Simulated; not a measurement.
What x(Pt) = 0.75, 12 atoms, C2 does to Al2Cu

Start from Al2Cu (space group I4/mcm, No. 140; a = 6.060 Å, c = 4.875 Å).

The other end (x = 1) is Al$_{2}$Pt (space group I4/mcm, No. 140; a hypothetical phase, not in the database extracts checked): 16.43 Å³/atom, gap zero; this end may not be an ambient phase.

Perturbation: Pt replaces 75.0 % of the Cu, ordered in a cell of 12 atoms (starting symmetry C2) and fully relaxed.

Method: PBE, spin-orbit coupling left out. k-mesh 10×10×6 (Γ-centred); smearing 0.05 eV (Fermi–Dirac), for the changed cell.

| quantity | base | changed | shift |
|---|---|---|---|
| volume per atom | 14.92 Å³ | 16.10 Å³ | +1.18 Å³ |
| shortest interatomic distance | 2.437 Å | 2.472 Å | +0.035 Å |
| band gap | zero | zero | – |
| mixing energy (to 0.01 eV only: unlike meshes or grids) (against an end that may be hypothetical) | – | -0.01 eV/atom | – |
| deviation of the volume from the linear (Vegard-type) interpolation | – | +0.3 % | – |

Final structure:

```
CELL_PARAMETERS angstrom
      3.96580    -3.05482     0.00000
      3.96580     3.05482     0.00000
     -1.37324     0.00000     7.97178
ATOMIC_POSITIONS crystal
  Al 0.32879 0.26982 0.95484
  Al 0.83037 0.76079 0.45416
  Al 0.26195 0.82633 0.20795
  Al 0.76852 0.33354 0.70291
  Al 0.73018 0.67121 0.04516
  Al 0.23921 0.16963 0.54584
  Al 0.66646 0.23148 0.29709
  Al 0.17367 0.73805 0.79205
  Cu 0.87655 0.12345 0.00000
  Pt 0.37728 0.62272 0.50000
  Pt 0.11368 0.36668 0.23884
  Pt 0.63332 0.88632 0.76116
```

Each cell is one ordered arrangement of few atoms, which overstates ordering effects compared with a random alloy. No phonon test of stability was made. The final runs are not spin-polarised. Al8CuPt3 has a high density of states at the Fermi level and may be magnetic at this level.
